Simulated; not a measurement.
# BN under a change: uniaxial strain ε_zz = +5.86 %

Start from BN in the zinc blende structure (space group F-43m, No. 216; a = 3.6247 Å). Axes: x, y, z lie along the cube axes.

Perturbation: uniaxial strain ε_zz = +5.86 %, all other strain components held at zero; the atoms relax in the strained cell.

Calculations: DFT with PBE, PAW potentials and a 420 eV plane-wave cutoff, scalar-relativistic without spin-orbit coupling. Γ-centred 16×16×16 mesh, Fermi–Dirac width 0.05 eV.

| quantity | base | changed | shift |
|---|---|---|---|
| volume per atom | 5.95 Å³ | 6.30 Å³ | +0.35 Å³ |
| shortest interatomic distance | 1.570 Å | 1.601 Å | +0.031 Å |
| energy relative to the base (free energy F) | 0 meV/atom | +47 meV/atom | +47 meV/atom |
| pressure (mean of the normal stresses, compression positive) | -0.1 kbar | -190.3 kbar | -190.2 kbar |
| band gap | 4.46 eV | 3.91 eV | -0.55 eV |
| gap character | – | indirect, Γ → X | – |
| smallest direct gap | 8.79 eV | 8.17 eV | -0.62 eV |
| electron mass | 0.91 mₑ along k, 0.30 mₑ across (at X) | 0.90 mₑ along k, 0.31 mₑ across (at X) | – |
| valence-band top at Γ (three highest levels, from the VBM) | 0.00, 0.00, 0.00 eV | 0.00, 0.00, -0.59 eV | – |
| valley order (the lowest conduction-band minima on the path, energy above the VBM, named in the base's zone) | X along ⟨100⟩ 4.46 eV | X along [010] 3.91 eV; X along [001] 4.84 eV | – |
| stress (xx, yy, zz, yz, xz, xy; compression positive) | – | (-7.22, -7.22, -42.64, 0.00, 0.00, 0.00) GPa | – |

Effective masses come from finite differences of ±0.01 Å⁻¹. Along k means along the line from Γ to the band edge. Whether these cells are dynamically stable was not tested. Labels are those of the standard path for the cell's own space group.
